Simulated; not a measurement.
## Generalised stacking-fault line: TaC (rock salt), {111} plane, cut in the gap of 1.29 Å between C and Ta layers, slip along 1/2<110>

The numbers are results of PBE (plane waves to 420 eV, PAW), not measurements.

One fault in a tilted periodic cell of 12 layers (15.505 Å high, held); atoms relax along the normal alone, which with the held height raises the peaks somewhat. Slip vector 3.165 Å long. k-points: Γ-centred 15×15×3 mesh; occupations: Fermi-Dirac, 0.10 eV; spin polarisation not allowed. No spin-orbit coupling.

```tsv
fraction of slip	γ (mJ/m²)
0.000	0
0.083	424
0.167	1314
0.250	2095
0.333	2569
0.417	2790
0.500	2854
0.583	2790
0.667	2569
0.750	2094
0.833	1313
0.917	426
```

- highest fault energy on the line = 2850 mJ/m² at 0.50 of the slip
- inner minima (faults that can rest on this line) = none on the points computed
- steepest rise (ideal shear stress of rigid slip, from neighbouring points) = 34 GPa
- pressure of the held cell at the peak = 8.85 GPa
